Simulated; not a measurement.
# SnS2: response to strain

The reference is SnS2 in the CdI2 type structure (space group P-3m1, No. 164; a = 3.669 Å, c = 5.808 Å; layered, stacked along the Cartesian z axis). Axes: x lies along a and z along c of the hexagonal cell.

Strains are applied to the cell and any free atomic positions relax; under biaxial strain the out-of-plane vector relaxes too; under stress the whole cell relaxes.

Levels (PAW, earlier PAW set): PBE-D3(BJ) (420 eV, spin-orbit coupling left out); r2SCAN (500 eV, spin-orbit coupling left out); HSE06 (420 eV, without spin-orbit coupling); PBE+SOC (420 eV, with spin-orbit coupling); HSE06+SOC (420 eV, with spin-orbit coupling).

Band gaps by level, all at the geometries relaxed with PBE-D3(BJ):

| case | PBE-D3(BJ) | r2SCAN | HSE06 | PBE+SOC | HSE06+SOC |
|---|---|---|---|---|---|
| base | 1.27 eV | 1.58 eV | 2.13 eV | 1.27 eV | 2.13 eV |
| biaxial strain −2.63 %, plane normal [001], relaxed out of plane | 1.38 eV | 1.72 eV | 2.20 eV | 1.39 eV | 2.20 eV |
| biaxial strain +1.78 %, plane normal [001], relaxed out of plane | 1.05 eV | 1.34 eV | 1.90 eV | 1.05 eV | 1.90 eV |
| uniaxial stress, 0.5 GPa compression along x | 1.28 eV | 1.59 eV | 2.14 eV | 1.28 eV | 2.14 eV |

Single points use the geometry relaxed with PBE-D3(BJ). The hybrid gap comes from the SCF mesh plus the semilocal run's edge points and a few special points and is an upper bound. Differences between runs with and without spin-orbit coupling are approximate. Stability under load was not tested beyond the relaxation.
